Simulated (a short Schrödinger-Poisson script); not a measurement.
MOS inversion layer, ZrO2 on p-type Si(100)

System: MOS inversion layer, ZrO2 on p-type Si(100), at 300 K.

| layer | material | thickness (nm) | Na (cm⁻³) |
|---|---|---|---|
| 1 | ZrO2 | 13.6 | - |
| 2 | Si | 550 | 6e17 |

The device is made up for the run: typed textbook-type constants, with dimensions and the other settings drawn at random. ZrO2: permittivity 25, conduction-band edge (eV) 1.45, gap (eV) 5.7, electron mass (mₑ) 0.3. Si: permittivity 11.7, conduction-band edge (eV) 0, gap (eV) 1.124, Nv at 300 K (cm⁻³) 3.1e19.

Channel valleys (confinement mass, in-plane density-of-states mass, number): Δ2 0.916, 0.19, 2; Δ4 0.19, 0.417, 4. At the gate the conduction-band edge of layer 1 lies 1.94 eV − eVg above the Fermi level of the channel; the field vanishes at the back. Gaps are held at their typed values at every temperature. Mesh 0.03 nm at interfaces.

From a short Schrödinger-Poisson script (our own, NumPy): 1D Poisson equation in equilibrium, electrons quantum, Hartree (BenDaniel-Duke, 12 states a valley, the channel's in-plane mass for all, wave functions ending at the dielectric), parabolic valleys, classical holes, full ionisation, no traps, pinning or gate leakage.

```
Vg (V)  electrons (cm⁻²)  C (μF/cm²)  Δ2 E0 (meV)  Δ2 E1 (meV)  Δ4 E0 (meV)  Δ4 E1 (meV)
------  ----------------  ----------  -----------  -----------  -----------  -----------
0.4               1.15e6       0.232        402.1        464.4        459.6        560.9
0.6               6.52e8       0.213        236.3        304.0        298.7        409.4
0.8              1.98e11       0.693         86.7        159.5        154.0        272.4
1                1.39e12        1.17         32.4        111.7        106.5        229.1
1.2              2.90e12        1.27          8.5         94.3         89.5        215.0
1.4              4.51e12        1.32         -8.0         84.0         79.5        207.5
1.6              6.17e12        1.34        -21.3         76.6         72.4        202.4
1.8              7.85e12        1.36        -33.0         70.6         66.7            -
2                9.55e12        1.37            -            -            -            -
2.2              1.13e13        1.38            -            -            -            -
```

Gate voltages with under 1e6 electrons/cm² are left out.

Subbands count from the Fermi level; a dash marks a level above the dielectric's band edge.
